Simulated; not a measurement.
PbSe: x(S) = 0.5, 8 atoms, I4_1/amd

Base system: PbSe in the rock salt structure (space group Fm-3m, No. 225; a = 6.1016 Å).

The other end (x = 1) is PbS in the rock salt structure (space group Fm-3m, No. 225): 25.71 Å³/atom, gap 0.19 eV.

Modification: S replaces 50.0 % of the Se, ordered in a cell of 8 atoms (starting symmetry I4_1/amd) and fully relaxed.

Method: DFT with PBEsol, PAW potentials and a 420 eV plane-wave cutoff, without spin-orbit coupling. Settings: 8×8×8 k-points, 0.05 eV Fermi–Dirac smearing, for the changed cell.

The density drops by 0.314 g/cm³ to 8.05 g/cm³ and the shortest interatomic distance falls by 0.122 Å to 2.929 Å. The band gap hardly moves (from 0.17 eV in PbSe to 0.16 eV) and the gap character (in this cell's own zone, which can be folded) amounts to direct at X. The mixing energy comes out as +8 meV/atom and the deviation of the volume from the linear (Vegard-type) interpolation amounts to +0.1 %. The bowing parameter b of this ordering, from Eg = [1−x] Eg[0] + x Eg[1] − b x [1−x], amounts to 0.1 eV and the mean first-shell distances amounts to Se–Pb 3.027 Å (end compound 3.051 Å), S–Pb 2.980 Å (end compound 2.951 Å).

Final structure:

```
CELL_PARAMETERS angstrom
     -3.00478     3.00478     5.99963
      3.00478    -3.00478     5.99963
      3.00478     3.00478    -5.99963
ATOMIC_POSITIONS crystal
  Se 0.75000 0.25000 0.50000
  S  0.25000 0.75000 0.50000
  Se 0.00000 0.00000 0.00000
  S  0.50000 0.50000 0.00000
  Pb 0.49410 0.99410 0.50000
  Pb 0.00590 0.50590 0.50000
  Pb 0.74410 0.74410 0.00000
  Pb 0.25590 0.25590 0.00000
```

Cost of the whole job for the changed cell (relaxation, final SCF and bands): about 6 core-minutes (a rough figure).

Each cell is one ordered arrangement of few atoms, which overstates ordering effects compared with a random alloy. Spin-orbit coupling, missing from the scalar runs, can matter with Pb. Stability against distortions was not tested. The zero or small gap of Pb2SeS, PbSe and PbS can change with the level of theory. Labels are those of the standard path for the cell's own space group.
